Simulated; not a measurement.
Start of a relaxation of (Ga,Zn)(P,S) alloy cell GaZn7PS7 (zinc blende start), prepared with a machine-learned potential:

```
CELL_PARAMETERS angstrom
      0.00000     5.47401     5.47401
      5.47401     0.00000     5.47401
      5.47477     5.47477    -0.00076
ATOMIC_POSITIONS crystal
  Zn 0.00897 0.00897 0.00026
  Zn 0.00437 0.00437 0.48690
  Zn 0.00897 0.48179 0.00026
  Zn 0.00458 0.49683 0.50177
  Zn 0.48179 0.00897 0.00026
  Zn 0.49683 0.00458 0.50177
  Ga 0.49752 0.49752 0.00743
  Zn 0.49683 0.49683 0.50177
  P  0.12396 0.12396 0.12813
  S  0.12583 0.12583 0.62390
  S  0.13063 0.62184 0.12569
  S  0.12583 0.62444 0.62390
  S  0.62184 0.13063 0.12569
  S  0.62444 0.12583 0.62390
  S  0.62184 0.62184 0.12569
  S  0.62578 0.62578 0.62266
```

Computed with PBE (plane waves to 420 eV, PAW). Scalar-relativistic, without spin–orbit coupling. Its k-point mesh 4×4×4, Fermi–Dirac width 0.01 eV.

Held fixed: nothing of the cell; free forces relaxed under 0.03 eV/Å.

Question: What does it relax into, and how much energy is released?

Answer: The energy falls by 0.062 eV, and the end has space group R3m, which the start had and the run cannot lower.

```
CELL_PARAMETERS angstrom
      0.00000     5.46938     5.46938
      5.46938     0.00000     5.46938
      5.47017     5.47017    -0.00079
ATOMIC_POSITIONS crystal
  Zn 0.01094 0.01094 0.99687
  Zn 0.00360 0.00360 0.48919
  Zn 0.01094 0.48124 0.99687
  Zn 0.00856 0.49378 0.50387
  Zn 0.48124 0.01094 0.99687
  Zn 0.49378 0.00856 0.50387
  Ga 0.49804 0.49804 0.00588
  Zn 0.49378 0.49378 0.50387
  P  0.12332 0.12332 0.13004
  S  0.12329 0.12329 0.62549
  S  0.12770 0.62497 0.12235
  S  0.12329 0.62794 0.62549
  S  0.62497 0.12770 0.12235
  S  0.62794 0.12329 0.62549
  S  0.62497 0.62497 0.12235
  S  0.62362 0.62362 0.62914
```
